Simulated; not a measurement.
**Several settings converged on LiHfSe2 (P3m1, 4 atoms in the cell)**

```
LiHfSe2
1.0
    3.71710     0.00000     0.00000
   -1.85855     3.21910     0.00000
    0.00000     0.00000     6.61936
Li Hf Se
1 1 2
Direct
  0.00000   0.00000   0.50755
  0.00000   0.00000   0.00000
  0.33333   0.66667   0.24830
  0.66667   0.33333   0.75170
```

Base method: PBEsol, default PAW files made with PBE (plane waves).

Base settings: basis.ecutwfc = 420 eV; kpoints.mp_grid.grid = 8 8 4; hamiltonian.xc = pbesol; hamiltonian.pseudopotentials = {kind: paw} (the program's default PAW files); scf.occupations.method = fermi_dirac; scf.occupations.width = 0.1 eV.

The count of work is k-points × plane waves × bands × iterations; it is no time. Core times come from one kind of shared machine, to one figure; runs under 30 s give none.

**The cutoff for other potential files**

Level: DFT, PBEsol, plane waves, harder PAW files (source: dft) made with PBE.

In this ladder: hamiltonian.pseudopotentials = {kind: paw, source: dft}.

The second cell is the first with its lattice scaled by 0.98.

The mesh stays at the base's, so the ladder's end is converged at best in this setting alone.

The first pressure column holds the program's estimate of the finite-basis (Pulay) stress, which hides part of the cutoff error; the other is without it.

Only quantities that move along the ladder and can be compared are tabulated.

```csv
basis.ecutwfc,free energy less the last step's (meV/atom),energy of the compressed cell less the first (meV/atom),pressure (GPa),pressure without the Pulay estimate (GPa),largest difference of a force vector from the last step's (eV/Å),count of work / last,core time / last (rough)
350 eV,796.30,5.90,-2.52,-43.26,0.031,0.096,–
430 eV,80.97,1.88,-2.33,-7.91,0.002,0.13,–
545 eV,4.01,1.61,-2.32,-2.56,0.001,0.19,–
665 eV,0.65,1.63,-2.32,-2.34,0.000,0.25,–
780 eV,0.38,1.62,-2.32,-2.32,0.000,0.36,–
935 eV,0.24,1.61,-2.32,-2.32,0.000,0.46,0.5
1170 eV,0.13,1.61,-2.32,-2.32,0.000,0.65,0.6
1560 eV,0.00,1.61,-2.32,-2.32,0.000,1.0,1
```

Coarsest basis.ecutwfc that holds the energy of the compressed cell less the first within 0.5 meV/atom of the last step, with all finer ones: 430 eV, at 0.13 of the last step's count of work; the step before is off by 4.3 meV/atom.

Coarsest basis.ecutwfc that holds the pressure without the Pulay estimate within 1 GPa of the last step, with all finer ones: 545 eV, at 0.19 of the last step's count of work; the step before is off by 5.6 GPa.

Coarsest basis.ecutwfc that holds the pressure within 0.05 GPa of the last step, with all finer ones: 430 eV, at 0.13 of the last step's count of work; the step before is off by 0.20 GPa.

The energy difference between the two cells stays within 1 meV/atom of the last step's from 430 eV on, the total only from 665 eV on: much of the error is common to both cells and cancels.

At the lowest cutoff the pressure without the Pulay estimate lies 40.9 GPa under the last step's, the usual sign of Pulay stress in an incomplete plane-wave basis.

**The density cutoff**

The mesh stays at the base's, so the ladder's end is converged at best in this setting alone.

Only quantities that move along the ladder and can be compared are tabulated.

```tsv
basis.ecutrho_ratio	free energy less the last step's (meV/atom)	pressure (GPa)
2	-2.38	-2.19
3	-0.02	-2.34
4	-0.01	-2.34
5	0.00	-2.34
6	0.00	-2.34
8	0.00	-2.34
10	0.00	-2.34
12	0.00	-2.34
16	0.00	-2.34
```

Coarsest basis.ecutrho_ratio that holds the free energy within 0.5 meV/atom of the last step, with all finer ones: 3; the step before is off by 2.4 meV/atom.

Coarsest basis.ecutrho_ratio that holds the pressure within 0.05 GPa of the last step, with all finer ones: 3; the step before is off by 0.15 GPa.

**The relaxed cell against the cutoff**

On LiHfSe2 (P-3m1, 4 atoms in the cell): atoms on their sites.

In this ladder: relax = cell and atoms.

The mesh stays at the base's, so the ladder's end is converged at best in this setting alone.

Only quantities that move along the ladder and can be compared are tabulated.

```tsv
basis.ecutwfc	relaxed volume (Å³/atom)	relaxation steps	core time / last (rough)
210 eV	18.968	43	1
250 eV	19.079	23	0.9
295 eV	19.116	11	0.6
355 eV	19.083	7	0.5
420 eV	19.086	5	–
505 eV	19.086	5	0.5
630 eV	19.085	5	0.8
840 eV	19.085	5	1
```

Coarsest basis.ecutwfc that holds the relaxed volume within 0.019 Å³/atom of the last step, with all finer ones: 355 eV; the step before is off by 0.031 Å³/atom.

At the lowest cutoff the cell relaxes to a volume 0.6 % smaller than at the highest. The program relaxes on a stress corrected for the finite basis.

On the base run: the starting cell comes from a database of computed structures (which also holds hypothetical and non-ambient phases and stackings), without a prior relaxation at this level. Its lattice was rescaled by up to half a per cent. One atom was moved a little off its site on purpose.

Keys are those of the program.
